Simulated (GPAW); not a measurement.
GPAW 25.7.0, DFT, PBE, plane waves, PAW datasets of gpaw-data 1.0.1: diamond, atoms displaced, 2 atoms. Basis and mesh were picked for this test and aren't claimed converged.

```
Property                                                              Result
-------------------------------------------  -------------------------------
cell                                         2.52, 2.52, 2.52 Å; 60, 60, 60°
distance to the nearest atom                                  1.48 to 1.48 Å
task                                                                     scf
mode.name                                                                 pw
mode.ecut                                                             500 eV
xc                                                                       PBE
k mesh                                                              10×10×10
kpts.gamma                                                              true
occupations.name                                                 fermi-dirac
occupations.width                                                   0.001 eV
convergence.density (electrons an electron)                            1e-05
maxiter                                                                  150
parallel.kpt                                                               4
parallel.band                                                              1
parallel.domain                                                            1
parallel.sl_auto                                                       false
parallel.augment_grids                                                  true
mixer.backend                                                pulay (default)
mixer.method                                              separate (default)
mixer.beta                                                    0.05 (default)
mixer.nmaxold                                                    5 (default)
mixer.weight                                                    50 (default)
convergence.eigenstates (eV² an electron)                    4e-08 (default)
convergence.energy (eV an electron)                         0.0005 (default)
k-points after symmetry                                                  504
bands                                                                      8
electrons                                                                  8
plane waves                                                              302
coarse grid                                                         14*14*14
symmetry operations                                                        1
```

Settings of this run: eigensolver.name = dav, eigensolver.niter = 2; 4 ranks.

```tsv
iteration	energy (eV)	log10 change of eigenstates	log10 change of density
2	-18.518508	-2.43	-0.84
3	-18.177196	-0.99	-0.86
4	-18.127417	-3.15	-1.29
5	-18.212735	-2.58	-1.46
6	-18.089231	-1.90	-1.21
7	-18.089201	-4.06	-2.63
8	-18.089931	-4.44	-2.66
9	-18.089079	-3.87	-2.31
10	-18.089072	-6.26	-2.92
11	-18.089046	-6.27	-2.94
12	-18.089040	-7.03	-3.07
13	-18.089031	-6.62	-3.15
14	-18.089025	-6.03	-3.34
15	-18.089025	-8.23	-4.03
16	-18.089025	-9.33	-4.16
17	-18.089025	-7.62	-4.20
18	-18.089025	-9.02	-4.67
19	-18.089025	-9.58	-4.71
20	-18.089025	-10.77	-4.78
21	-18.089025	-9.57	-4.79
22	-18.089025	-11.41	-5.27
```

It converged after 22 SCF iterations.

Question: The cycle takes many iterations. Which setting should be changed to bring their number down most?

Answer: Several could match; the one computed here: eigensolver.niter = 3 (10 SCF iterations), all else kept; it takes 4.7 s against 6.1 s on an otherwise empty node (AMD EPYC (Zen 5)). The other changes of this size gave: eigensolver.niter = 4 (11 iterations, 5.7 s); eigensolver.niter = 1 (16 iterations, 3.9 s). So the fewest iterations aren't the shortest run: eigensolver.niter = 1 takes more of them, but each is cheaper, and it is the fastest here. Going to eigensolver.niter = 3 moves the result by: energy under 0.001 meV/atom, forces (largest component) 0.21 meV/Å.
